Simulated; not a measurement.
**A computed series for BaS: response to strain**

Start from BaS in the rock salt structure (space group Fm-3m, No. 225).

```
BaS
1.0
    0.00000     3.21440     3.21440
    3.21440     0.00000     3.21440
    3.21440     3.21440     0.00000
Ba S
1 1
Cartesian
  0.00000   0.00000   0.00000
  3.21440   3.21440   3.21440
```

Cartesian axes are those of the cell as printed.

Strains are applied to the cell and any free atomic positions relax; under biaxial strain the out-of-plane vector relaxes too.

The values are results of an electronic-structure code, PBE, PAW, cutoff 420 eV, no SOC, not measurements.

Candidates:
(a) biaxial strain −1.67 %, plane normal [111], relaxed out of plane
(b) biaxial strain −1.25 %, plane normal [111], relaxed out of plane
(c) biaxial strain −0.83 %, plane normal [111], relaxed out of plane
(d) biaxial strain +2.50 %, plane normal [111], relaxed out of plane
(e) biaxial strain +0.42 %, plane normal [111], relaxed out of plane

Notes on the quantities. energy relative to the base: free energy F.

**Question.** Order them by energy relative to the base, highest first.

**Answer.** (d) biaxial strain +2.50 %, plane normal [111], relaxed out of plane (+8.8 meV/atom), (a) biaxial strain −1.67 %, plane normal [111], relaxed out of plane (+4.1 meV/atom), (b) biaxial strain −1.25 %, plane normal [111], relaxed out of plane (+2.3 meV/atom), (c) biaxial strain −0.83 %, plane normal [111], relaxed out of plane (+1.0 meV/atom), (e) biaxial strain +0.42 %, plane normal [111], relaxed out of plane (+0.3 meV/atom)

Stability against distortions was not tested.
